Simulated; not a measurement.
Consider the following.

End structure of the (110) surface of Ti3AlC in its 1x1 cell (cut with top plane 2 Ti, bottom plane 2 Ti), outermost plane spacing 1.48 Å in the ideal cut (one of several cuts of this face), with 2 Ti a cell over the bulk's ratio:

```
CELL_PARAMETERS angstrom
      4.17900     0.00000     0.00000
      0.00000     5.91000     0.00000
      0.00000     0.00000    28.00000
ATOMIC_POSITIONS crystal
  Ti 0.50000 0.24931 0.29216
  Ti 0.50000 0.75069 0.29216
  Al 0.00000 0.50000 0.33943
  C  0.50000 0.00000 0.34069
  Ti 0.00000 0.00000 0.34491
  Ti 0.50000 0.75021 0.39412
  Ti 0.50000 0.24979 0.39412
  Al 0.00000 0.00000 0.44755
  C  0.50000 0.50000 0.44721
  Ti 0.00000 0.50000 0.44660
  Ti 0.50000 0.25000 0.50000
  Ti 0.50000 0.75000 0.50000
  Al 0.00000 0.50000 0.55245
  C  0.50000 0.00000 0.55279
  Ti 0.00000 0.00000 0.55340
  Ti 0.50000 0.74979 0.60588
  Ti 0.50000 0.25021 0.60588
  Al 0.00000 0.00000 0.66057
  C  0.50000 0.50000 0.65931
  Ti 0.00000 0.50000 0.65509
  Ti 0.50000 0.25069 0.70784
  Ti 0.50000 0.74931 0.70784
```

Slab: 22 atoms, C4Al4Ti14, 11.8 Å thick at the start; k 9x7x1, smearing 0.1 eV, dipole-corrected; all atoms relaxed; held to the start's symmetry, so lower structures may exist; no spin, no spin-orbit, no U.

### Question
Predict the work function of the top face from PBE.

### Answer
3.36 eV
